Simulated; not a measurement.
# Mo under a change: biaxial strain −3.71 %, plane normal [110], relaxed out of plane

Start from Mo in the bcc (W type) structure (space group Im-3m, No. 229; a = 3.1607 Å). Axes: x, y, z lie along the cube axes.

Modification: biaxial strain −3.71 %, plane normal [110], relaxed out of plane (Cartesian); in-plane vectors clamped, the third vector and the atoms free.

Calculations: PBE, no spin-orbit coupling. Γ-centred 21×21×21 mesh, Fermi–Dirac width 0.05 eV.

| quantity | base | changed | shift |
|---|---|---|---|
| volume per atom | 15.79 Å³ | 15.16 Å³ | -0.63 Å³ |
| space group | Im-3m (No. 229) | Fmmm (No. 69) | – |
| energy relative to the base (free energy F) | 0 meV/atom | +65 meV/atom | +65 meV/atom |
| pressure (mean of the normal stresses, compression positive) | 0.0 GPa | 12.6 GPa | +12.6 GPa |
| band gap | zero | zero | – |
| out-of-plane strain (rough) | – | +3.55 % | – |

Without a gap, meshes like the base's 21×21×21 leave anisotropic stresses uncertain by several tenths of a GPa, and small strain energies with them. Whether these cells are dynamically stable was not tested. All final runs are without spin polarisation.
